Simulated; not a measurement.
Cost and result by functional for the surface energy of the (0001) surface of hcp Lu in its 1x1 cell, outermost plane spacing 2.73 Å in the ideal cut, in the program (plane waves, PAW). Single points on the PBE structure, on one kind of machine; costs are rough ratios of the slab run's core time (references not counted) to the cheapest single point. r2SCAN's cost holds its higher cutoff (500 against 420 eV). Differences are taken against r2SCAN for comparison alone: no measured value is at hand, so the table doesn't rank accuracy.

Model: 5-atom slab, 10.9 Å thick at the start, 12x12x1 mesh, Fermi-Dirac 0.1 eV, dipole correction, all atoms relaxed; start symmetry kept, larger cells not searched; no spin, no spin-orbit, no U. These notes are the PBE run's.

| functional | relative cost | surface energy (J/m²) | less r2SCAN (J/m²) |
|---|---|---|---|
| PBEsol | 1 | 1.28 | -0.01 |
| LDA | 1 | 1.32 | 0.04 |
| r2SCAN | 2 | 1.29 | 0.00 |
| PBE (the relaxed run's value) | – | 1.15 | -0.14 |

The values span 0.17 J/m², while the single points' costs differ by a factor of roughly 2. Differences are of unrounded values.

The program is a code for electronic structure.
